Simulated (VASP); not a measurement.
**LiH: stress against strain**

LiH (rock salt, Fm-3m, 7.990 Å³/atom and stress up to 0.01 GPa in the relaxed cell, cube axes along x, y and z) under an equal strain ε along x and y, with z held. PBE in VASP (plane waves, PAW), 600 eV, 14×14×14 Γ-centred mesh, Gaussian smearing 0.05 eV; ions are relaxed, or left where forces stay under 0.02 eV/Å, within the symmetry of each cell. Against the start cell, which lies near the measured one, the relaxed cell differs by -5.9 % in volume; the values below rest on it. Stress is positive for a compressed cell.

Here s stands for strain and y for stress xx.

| strain (%) | stress xx (GPa) |
|---|---|
| -1.50 | 1.59 |
| -1.00 | 1.03 |
| -0.50 | 0.51 |
| 0.00 | 0.01 |
| 0.50 | -0.47 |
| 1.00 | -0.92 |
| 1.50 | -1.34 |
| 3.00 | ? |

**Question.** Using a straight line, estimate the missing y at s = 3.00 from the other rows, showing the fit.

**Answer.** Means: s 0, y 0.059. About the means, the sum of products is -6.8350 and the sum of squares of s is 7.0000; the slope is their ratio. Least squares gives y = 0.059 - 0.9764·s. Residuals (row less fit): 0.066, -0.005, -0.037, -0.049, -0.041, -0.003, 0.066; standard error 0.053 (degrees of freedom: 5). The slope gives the elastic constants C11 + C12 = 98 ± 2 GPa (± standard error of the fit, which holds the terms cut off). At the withheld row, y = 0.059 - 0.9764 × 3.0 = -2.870 GPa. The calculation gives -2.49 GPa, 0.380 GPa above the prediction (9.3 % of the range of y in the table). The row lies outside the fitted rows, so this is an extrapolation. From the scatter of the fitted rows alone, a prediction at this place has a standard error of 0.083 GPa, so the miss is 4.6 times that.

A polynomial of degree 2 through the 12 other runs of the series gives -2.46 there, so most of the miss is curvature that the fit leaves out. Rows are the converged runs of the series near zero and its far end, less any whose ions stayed unrelaxed beside relaxed ones; series whose fitted rows scatter by over a few per cent of the range, as at a crossing or softening among them, aren't shown in this form. Most that stay on the fit to the last digits aren't either.
